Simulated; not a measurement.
## ZnSiP2: response to strain

Base system: ZnSiP2 in the chalcopyrite structure (space group I-42d, No. 122).

```cif
data_P4Si2Zn2
_chemical_formula_sum 'Zn2 Si2 P4'
_space_group_name_H-M_alt 'P 1'
_space_group_IT_number 1
_cell_length_a 6.45005
_cell_length_b 6.45005
_cell_length_c 6.45005
_cell_angle_alpha 130.966
_cell_angle_beta 130.966
_cell_angle_gamma 71.867
loop_
_space_group_symop_operation_xyz
  'x, y, z'
loop_
_atom_site_label
_atom_site_type_symbol
_atom_site_fract_x
_atom_site_fract_y
_atom_site_fract_z
_atom_site_occupancy
Zn1 Zn 0.00000 0.00000 0.00000 1
Zn2 Zn 0.75000 0.25000 0.50000 1
Si1 Si 0.50000 0.50000 0.00000 1
Si2 Si 0.25000 0.75000 0.50000 1
P1 P 0.87500 0.86045 0.48545 1
P2 P 0.13955 0.62500 0.01455 1
P3 P 0.37500 0.38955 0.51455 1
P4 P 0.61045 0.12500 0.98545 1
```

Strains are applied to the cell and any free atomic positions relax.

Method: PBEsol, PAW, 420 eV (spin-orbit coupling left out).

Notes on the quantities. energy relative to the base: free energy F.

| isotropic strain (%) | energy relative to the base (meV/atom) |
|---|---|
| 0 | 0.0 |
| 0.75 | 2.7 |
| 1.5 | ? |
| 2.25 | 22.8 |
| 3 | 39.5 |

**Question.** Fit ΔE = Aε² + Bε³ (ε in %) to the rows shown and predict the withheld row.

**Answer.** Least squares on the printed values gives A = 4.86 and B = -0.16 meV/atom (largest residual 0.0 meV/atom); this predicts 10.4 meV/atom, and the run gives 10.4 meV/atom, in agreement.

Stability against distortions was not tested.
